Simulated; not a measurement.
Worked example: self-consistent single point of GaFe3 (Pm-3m, 4 atoms in the cell) in the unnamed code.

Computed with LDA (PW92), PAW files made with PBE (plane waves; the unnamed code).

The change in words: lattice scaled by 0.98. Reference geometry:
```
GaFe3
1.0
    3.63803     0.00000     0.00000
    0.00000     3.63803     0.00000
    0.00000     0.00000     3.63803
Ga Fe
1 3
Direct
  0.00000   0.00000   0.00000
  0.00000   0.50000   0.50000
  0.50000   0.00000   0.50000
  0.50000   0.50000   0.00000
```
Moments meant for the start (each program seeds them in its own way; μB, in the order of the atoms Ga Fe Fe Fe): 0.0 4.0 4.0 4.0.

Reference input (self-consistent single point, DFT, LDA (PW92), plane waves, PAW files made with PBE): kpoints.mp_grid.grid = 6 6 6; hamiltonian.xc = lda; hamiltonian.pseudopotentials = {kind: paw} (the program's default PAW files); magnetization.spin_polarized = true; scf.occupations.method = gaussian; scf.occupations.width = 0.02 Ry. This run's input differs from it in these lines:

```diff
@@ -2,5 +2,5 @@
   lattice:
-    - [3.63803000, 0.00000000, 0.00000000]
-    - [0.00000000, 3.63803000, 0.00000000]
-    - [0.00000000, 0.00000000, 3.63803000]
+    - [3.56526900, 0.00000000, 0.00000000]
+    - [0.00000000, 3.56526900, 0.00000000]
+    - [0.00000000, 0.00000000, 3.56526900]
   atoms:
```

Output (repeated stretches shortened):

```
SCF iter   1: F=—  HF=-16968.668777 eV  |F-HF|=—  |Δ(HF+E_count)|=         —  Δρ=2.19e-1 (↑2.19e-1 ↓1.20e-1)  dr2=4.38e0  dr2_m=1.15e1  M=6.158 μB ∫|m|=6.350 μB  β_m=0.30  ethr=3.10e-3  ⟨swp⟩=6.3  Hψ=6428  notcnv=0
Mixer restart at iter 1: flushing history
all-band conjugate gradients solve this SCF's bands
preconditioner: auto → Kerker (q_TF=auto, 2.867 Å⁻¹)
spin=Collinear: Kerker preconditioning applied to the charge; magnetization (m = ρ↑ − ρ↓) channel mixes plain (no charge-response kernel on spin).
   [... lines left out ...]
SCF iter  12: F=—  HF=-16967.363798 eV  |F-HF|=—  |Δ(HF+E_count)|=   9.67e-8  Δρ=3.21e-6 (↑3.21e-6 ↓2.90e-6)  dr2=2.02e-8  dr2_m=1.34e-10  M=6.372 μB ∫|m|=6.629 μB  β_m=0.97  ethr=1.10e-9  ⟨swp⟩=2.0  Hψ=2247  notcnv=0  defer=149
SCF iter  13: F=-16967.363798 eV  HF=-16967.363798 eV  |F-HF|=2.91e-10  |Δ(HF+E_count)|=   3.16e-9  Δρ=5.64e-7 (↑4.04e-7 ↓5.64e-7)  dr2=4.96e-10  dr2_m=8.54e-12  M=6.372 μB ∫|m|=6.629 μB  ethr=3.32e-11  ⟨swp⟩=7.3  Hψ=7245  notcnv=0
SCF 1 converged in 13 iterations: F = -16967.363798 eV  dr2 = 4.96e-10
Magnetization: 6.3717 μB (33.6858 up, 27.3142 down)
Absolute magnetization: 6.6347 μB (∫|ρ↑−ρ↓|, with the PAW one-centre terms)
Spin contamination: 0.0787 ħ² per cell (⟨S²⟩ above its minimum at these occupations)
Per-site moments (μB) at R_I (Å): [(-0.06439031017402273, 1.0399231782448497), (2.1319606304463203, 1.0399231782448497), (2.1319606304463212, 1.0399231782448497), (2.131960630446321, 1.0399231782448497)]
Free energy (F): -16967.363798 eV
Internal energy: -16967.248196 eV  (E = F + TS)
E sigma→0 (E₀):  -16967.305997 eV
Entropy (-TS):   -0.115602 eV (-28.901 meV/atom)
Fermi energy:    18.057851 eV
--- Forces (eV/Å), atoms counted from 1 ---
  atom   1  Ga    -0.00000000     0.00000000     0.00000000
   [... zero for the other atoms too ...]
--- Stress (GPa, compression-positive) ---
       -3.552418      -0.000000       0.000000
       -0.000000      -3.552418       0.000000
        0.000000       0.000000      -3.552418
  P = ⅓ Tr σ = -3.5524 GPa (-35.524 kbar)
  The stress holds the Pulay correction. Without it, at fixed plane waves, as pw.x and ABINIT print it: P = -3.6541 GPa
```

The run converged in 13 iterations. Against the reference run the free energy drops by 38.7 meV/atom, the pressure goes from -13.47 to -3.55 GPa and the size of the net moment goes from 1.68 to 1.59 μB/atom.

The starting cell comes from a database of computed structures (which also holds hypothetical and non-ambient phases and stackings), without a prior relaxation at this level. For this run, on top of that: lattice scaled by 0.98. The magnetic order is the one reached from the typed start; others were not searched systematically. With a pressure of about -4 GPa the cell is away from its equilibrium volume at this level. The unnamed code's pressure includes its estimate of the finite-basis (Pulay) stress.

Keys are those of the unnamed code.
